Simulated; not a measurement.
```xyz
14
Lattice="-3.2245 3.2245 3.2245 3.2245 -3.2245 3.2245 3.2245 3.2245 -3.2245" Properties=species:S:1:pos:R:3 pbc="T T T"
N      1.8099     1.8099     1.8099
N      0.1976    -0.1976     3.0270
N      1.4147     4.6392    -1.4147
N      3.0270     0.1976    -0.1976
N     -1.4147     1.4147     4.6392
N      0.1976     0.1976     0.1976
N      4.6392    -1.4147     1.4147
N     -0.1976     3.0270     0.1976
Si     2.4184     3.2245    -1.6123
Si    -1.6123     2.4184     3.2245
Si     0.8061     3.2245     1.6123
Si     1.6123     0.8061     3.2245
Si     3.2245    -1.6123     2.4184
Si     3.2245     1.6123     0.8061
```

No spin polarisation.

The values are results of PBEsol/PAW, spin-orbit coupling left out, not measurements. Settings: 6×6×6 k-points, 0.05 eV Fermi–Dirac smearing.

### Question
Predict the gap character and band gap.

### Answer
- Gap character: indirect, k = (0, 1/3, 1/3) in the run's primitive reciprocal basis → Γ–H (50 % along)
- Band gap: 3.97 eV

Load acts through the strain it causes; cell and atoms are relaxed under it. Stability against distortions was not tested. The cell was made from Si3N4 (space group I-43d, No. 220; a cubic polymorph, not the known α, β or spinel phase) by this change: pressure 0.7 GPa.
